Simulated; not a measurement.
**BN: element substitutions**

Base system: BN in the h-BN type structure (space group P6_3/mmc, No. 194; a = 2.500 Å, c = 6.413 Å; layered, stacked along the Cartesian z axis).

Each row replaces one element on all its sites; cell and atoms are relaxed.

Levels (PAW, earlier PAW set): PBEsol-D3(BJ) (420 eV, no spin-orbit coupling); r2SCAN (500 eV, without spin-orbit coupling); PBEsol+SOC (420 eV, with spin-orbit coupling).

Band gaps by level, all at the geometries relaxed with PBEsol-D3(BJ):

```
case    PBEsol-D3(BJ)   r2SCAN  PBEsol+SOC
------  -------------  -------  ----------
base          4.08 eV  4.75 eV     4.08 eV
B → Rh           zero     zero        zero
N → P         0.34 eV  0.56 eV     0.34 eV
```

Single points use the geometry relaxed with PBEsol-D3(BJ). Differences between runs with and without spin-orbit coupling are approximate. Whether these cells are dynamically stable was not tested. As relaxed here, RhN and BP are hypothetical phases, not in the database extracts checked. The runs without spin-orbit coupling are not spin-polarised. RhN changed shape or symmetry markedly on relaxing and may have left the parent's structure type.
